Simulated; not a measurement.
The parent structure is W in the bcc (W type) structure (space group Im-3m, No. 229; a = 3.169 Å).

Calculations: Kohn–Sham DFT with the r2SCAN functional, run with PAW and 500 eV plane waves, no spin-orbit coupling.

One change was made to it. Results:

```json
[
 {"quantity": "shortest interatomic distance", "base": "2.745 Å", "after": "2.659 Å"},
 {"quantity": "density", "base": "19.18 g/cm³", "after": "21.83 g/cm³"},
 {"quantity": "space group", "base": "Im-3m (No. 229)", "after": "Im-3m (No. 229)"}
]
```

**Question.** What was done to the base?
(A) W → Ge
(B) W → Re
(C) W → Os
(D) W → Ta

**Answer.** C, W → Os. For comparison, the shortest interatomic distance in the other runs: W → Ge gives 2.895 Å; W → Re gives 2.681 Å; W → Ta gives 2.862 Å.

At ambient pressure bcc is the real structure of Ta, but a hypothetical one for Os, Re and Ge. Each substituted structure was relaxed in the symmetry of its start and not tested for stability.
